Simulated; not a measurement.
Spinel HgCr2O4, treated with RPBE (plane waves, PAW).

Numerical settings: plane-wave cutoff 520 eV, 8×8×8 k mesh, Fermi–Dirac smearing 0.01 eV, spin-polarised with parallel moments, scalar-relativistic PAW data made under PBE.

Energies at three volumes about the minimum:

```tsv
V (Å³/atom)	E − E_lowest (meV/atom)
12.157	2.31
12.405	0.00
12.653	2.14
```

Problem. Fit a parabola by hand: where is the minimum, and what is the bulk modulus?

Solution. Slopes: (0.00 − 2.31)/(12.405 − 12.157) = -9.315 and (2.14 − 0.00)/(12.653 − 12.405) = 8.629 meV/Å³. Curvature E″ = 2 × (8.629 − (-9.315))/(12.653 − 12.157) = 72.355 meV/Å⁶. From the middle of the first interval, the slope vanishes at V0 = 12.2810 − (-9.315)/72.355 = 12.410 Å³/atom. B = V0 E″ = 12.410 × 72.355 meV/Å³ × 0.1602 GPa per meV/Å³ = 144 GPa. The full Birch–Murnaghan fit to all volumes gives V0 = 12.405 Å³/atom and B0 = 143 GPa.

Note: the magnetic order was assumed, not searched for or taken from measurement; the volume lies 8 % above that of the published cell; functionals without U or exact exchange can leave correlated insulators metallic, so the missing gap need not be real.
